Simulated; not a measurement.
A zone-centre phonon calculation of LiI (Fm-3m, 2 atoms in the cell) with the program.

Computed with PBE (plane waves, PAW).

```
LiI
1.0
    0.00000     3.02505     3.02505
    3.02505     0.00000     3.02505
    3.02505     3.02505     0.00000
Li I
1 1
Direct
  0.00000   0.00000   0.00000
  0.50000   0.50000   0.50000
```

Reference input (self-consistent single point, DFT, PBE, plane waves, default PAW files): basis.ecutwfc = 30.9 Ry; kpoints.mp_grid.grid = 7 7 7; hamiltonian.xc = pbe; hamiltonian.pseudopotentials = {kind: paw} (the program's default PAW files); scf.occupations.method = fermi_dirac; scf.occupations.width = 0.0037 Ry. This run's input differs from it in these lines:

Input:
```diff
@@ -13,3 +13,3 @@
   mp_grid:
-    grid: [7, 7, 7]
+    grid: [12, 12, 12]
 hamiltonian:
@@ -20,8 +20,8 @@
   occupations:
-    method: fermi_dirac
-    width: 0.0037 Ry
-output:
-  forces: true
-  eigenvalues: true
-  stress: true
+    method: fixed
+phonons:
+  method: dfpt
+  qmesh: [1, 1, 1]
+  dielectric: true
+  rigid_motions: translations
```

Log, with long lists cut:

```
SCF iter   1: F=—  HF=-7719.999357 eV  |F-HF|=—  |Δ(HF+E_count)|=         —  Δρ=4.97e-4  dr2=2.48e-4  ethr=1.77e-3  ⟨swp⟩=5.3  Hψ=11595  notcnv=0  defer=304
all-band conjugate gradients solve this SCF's bands
preconditioner: auto → none
SCF iter   2: F=—  HF=-7719.999058 eV  |F-HF|=—  |Δ(HF+E_count)|=   2.99e-4  Δρ=5.93e-4  dr2=4.61e-4  ethr=1.24e-6  ⟨swp⟩=2.4  Hψ=5300  notcnv=0  defer=320
   [... lines left out ...]
SCF iter   6: F=—  HF=-7719.998971 eV  |F-HF|=—  |Δ(HF+E_count)|=   3.07e-7  Δρ=7.63e-6  dr2=7.29e-8  ethr=3.10e-9  ⟨swp⟩=2.0  Hψ=2934  notcnv=0  defer=272
SCF iter   7: F=—  HF=-7719.998971 eV  |F-HF|=—  |Δ(HF+E_count)|=   1.61e-8  Δρ=1.39e-6  dr2=2.43e-9  ethr=3.65e-10  ⟨swp⟩=2.0  Hψ=2934  notcnv=0  defer=272
SCF iter   8: F=—  HF=-7719.998971 eV  |F-HF|=—  |Δ(HF+E_count)|=  6.53e-10  Δρ=4.90e-7  dr2=3.14e-10  ethr=1.22e-11  ⟨swp⟩=2.3  Hψ=3206  notcnv=0  defer=272
SCF iter   9: F=-7719.998971 eV  HF=-7719.998971 eV  |F-HF|=4.82e-11  |Δ(HF+E_count)|=  9.46e-11  Δρ=2.10e-7  dr2=5.77e-11  ethr=1.00e-12  ⟨swp⟩=8.7  Hψ=12537  notcnv=0
SCF 1 converged in 9 iterations: F = -7719.998971 eV  dr2 = 5.77e-11
DFPT response loops at Γ: preconditioner auto → none (the input reference at scf.mixing.eps_inf says where Resta's filter doesn't serve); β = 0.50 …
   [... lines left out ...]
WARN: on the 18×18×18 q-mesh 265 entries of the irreducible table, 1.438e0 modes per cell, the lowest at -58.67 cm⁻¹, stand at or below zero and are read as no …
Free energy (F): -7719.998971 eV
Fermi energy:    3.890452 eV
  k-mesh period / interband length: 51.3 Å / 1.86 Å = 27.54 at k = (0.0000, 0.0000, 0.0000), direct gap 4.197 eV — 14 or more, which is no proof of convergence
   [... lines left out ...]
  largest difference from the sums on the solved wave vectors: F 3.36e-1 eV, S 4.71e-4 and C_V 1.34e-4 eV/K
  zero-point energy: 0.034157 eV/cell   skipped modes (ω ≤ 0): 268, of them read as no rigid motion or as one in doubt …
```

The run converged in 9 iterations. 

Summary of the result:
Free energy E − TS (on the zero of these files): -7719.9990 eV
Top of the valence band (on the code's own zero): 3.89 eV
Gap on the k-point mesh: 4.19 eV
Zone-centre frequencies (cm⁻¹; negative means imaginary): 0, 0, 0, 107, 107, 107
ε∞ at this k-point mesh, which may be far from converged in small-gap cells (xx, yy, zz): 4.08, 4.08, 4.08
Born charges at this mesh (mean of the diagonal, e): Li 1.33, I -1.33

The starting cell has typed, rounded lattice constants, without a prior relaxation at this level. Its lattice was rescaled by up to half a per cent. Spin-orbit coupling is off. The frequencies listed for the zone centre hold no LO-TO term. The modes below zero and the zero-point energy in the log come from interpolating the force constants of a single q-point (a 1×1×1 supercell) over the whole zone. They are no sign that LiI is unstable, and the zero-point energy, which leaves those modes out, isn't usable.

Cost on one core of a shared machine: roughly 50 s.
